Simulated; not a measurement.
Start of a relaxation of (ZnS)4/(ZnSe)12 zinc blende (110) superlattice on ZnSe:

```
CELL_PARAMETERS angstrom
      4.05397     0.00000     0.00000
      0.00000     5.73216     0.00000
      0.00000     0.00000    31.73536
ATOMIC_POSITIONS crystal
  Zn 0.00000 0.00000 0.00000
  S  0.50000 0.25000 0.00000
  Zn 0.50000 0.50000 0.05839
  S  0.00000 0.75000 0.05839
  Zn 0.00000 0.00000 0.11677
  S  0.50000 0.25000 0.11677
  Zn 0.50000 0.50000 0.17516
  S  0.00000 0.75000 0.17516
  Zn 0.00000 0.00000 0.23629
  Se 0.50000 0.25000 0.23629
  Zn 0.50000 0.50000 0.30016
  Se 0.00000 0.75000 0.30016
  Zn 0.00000 0.00000 0.36403
  Se 0.50000 0.25000 0.36403
  Zn 0.50000 0.50000 0.42790
  Se 0.00000 0.75000 0.42790
  Zn 0.00000 0.00000 0.49177
  Se 0.50000 0.25000 0.49177
  Zn 0.50000 0.50000 0.55564
  Se 0.00000 0.75000 0.55564
  Zn 0.00000 0.00000 0.61951
  Se 0.50000 0.25000 0.61951
  Zn 0.50000 0.50000 0.68339
  Se 0.00000 0.75000 0.68339
  Zn 0.00000 0.00000 0.74726
  Se 0.50000 0.25000 0.74726
  Zn 0.50000 0.50000 0.81113
  Se 0.00000 0.75000 0.81113
  Zn 0.00000 0.00000 0.87500
  Se 0.50000 0.25000 0.87500
  Zn 0.50000 0.50000 0.93887
  Se 0.00000 0.75000 0.93887
```

The numbers are results of PBE (plane waves to 420 eV, PAW), not measurements. Spin–orbit coupling is left out. Its k-point mesh 6×4×1, Fermi–Dirac width 0.01 eV.

Held fixed: cell quantities a, b, angles; free forces relaxed under 0.02 eV/Å.

Q: What does it relax into, and how much energy is released?

A: The energy falls by 0.090 eV, and the end has space group Pmn2_1, which the start had and the run cannot lower.

```
CELL_PARAMETERS angstrom
      4.05397     0.00000     0.00000
      0.00000     5.73216     0.00000
      0.00000     0.00000    31.77582
ATOMIC_POSITIONS crystal
  Zn 0.00000 0.01426 0.00038
  S  0.50000 0.24949 0.99964
  Zn 0.50000 0.51279 0.05790
  S  0.00000 0.75187 0.05859
  Zn 0.00000 0.01279 0.11726
  S  0.50000 0.25187 0.11657
  Zn 0.50000 0.51426 0.17478
  S  0.00000 0.74949 0.17552
  Zn 0.00000 0.99436 0.23576
  Se 0.50000 0.24877 0.23682
  Zn 0.50000 0.49700 0.30079
  Se 0.00000 0.74808 0.30027
  Zn 0.00000 0.99753 0.36416
  Se 0.50000 0.24749 0.36448
  Zn 0.50000 0.49802 0.42819
  Se 0.00000 0.74799 0.42805
  Zn 0.00000 0.99804 0.49185
  Se 0.50000 0.24804 0.49194
  Zn 0.50000 0.49814 0.55572
  Se 0.00000 0.74813 0.55565
  Zn 0.00000 0.99814 0.61944
  Se 0.50000 0.24813 0.61950
  Zn 0.50000 0.49804 0.68331
  Se 0.00000 0.74804 0.68321
  Zn 0.00000 0.99802 0.74697
  Se 0.50000 0.24799 0.74711
  Zn 0.50000 0.49753 0.81100
  Se 0.00000 0.74749 0.81067
  Zn 0.00000 0.99700 0.87437
  Se 0.50000 0.24808 0.87488
  Zn 0.50000 0.49436 0.93940
  Se 0.00000 0.74877 0.93833
```
